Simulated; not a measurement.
Consider GaN in the wurtzite structure (space group P6_3mc, No. 186; a = 3.219 Å, c = 5.244 Å). Axes: x lies along a and z along c of the hexagonal cell.

All numbers come from PBE (PAW, no SOC), earlier PAW set.

Base values:

Electron mass: 0.14, 0.16, 0.16 mₑ (at Γ)
Shortest interatomic distance: 1.967 Å
Band gap: 1.71 eV

It is then changed as follows: compressive biaxial strain of 1.22 % in the plane normal to [001], as in epitaxy on a mismatched substrate; the out-of-plane cell vector and the atoms relax.

Question: Predict the new out-of-plane strain, electron mass, shortest interatomic distance, band gap and in-plane stress.

Answer: The out-of-plane strain amounts to +0.55 %; the electron mass (principal values) changes from 0.14, 0.16, 0.16 mₑ (at Γ) to 0.15, 0.17, 0.17 mₑ (at Γ); the shortest interatomic distance decreases by 0.015 Å (1.967 Å → 1.952 Å); the band gap grows by 0.055 eV, from 1.71 eV to 1.77 eV; the mean in-plane stress (compression positive) comes out as +5.1 GPa.

Masses are band curvatures over ±0.01 Å⁻¹ around the edge. Stability against distortions was not tested.
